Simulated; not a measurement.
Results of r²SCAN+rVV10 (plane waves, PAW) for L1₀ (CuAu-type) FePd.

Numerical settings: plane-wave cutoff 560 eV, 20×20×16 k mesh (along the axes of the cell as run), Fermi–Dirac smearing 0.05 eV, spin-polarised with parallel moments, scalar-relativistic PAW data made under PBE.

Equation-of-state points:

```tsv
V (Å³/atom)	E − E_lowest (meV/atom)
12.987	13.47
13.258	3.23
13.528	0.00
13.799	2.98
14.070	11.48
```

Task: What bulk modulus B0 and pressure derivative B′ does a third-order Birch–Murnaghan fit give?

Result: V0 = 13.528 Å³/atom, B0 = 184 GPa, B′ = 5.0 (fit to the energies at full precision).

Shape and atoms are relaxed at each volume.

Note: the bulk modulus comes from volumes at which shape and atoms were relaxed.

Static lattice: no zero-point or thermal effects.
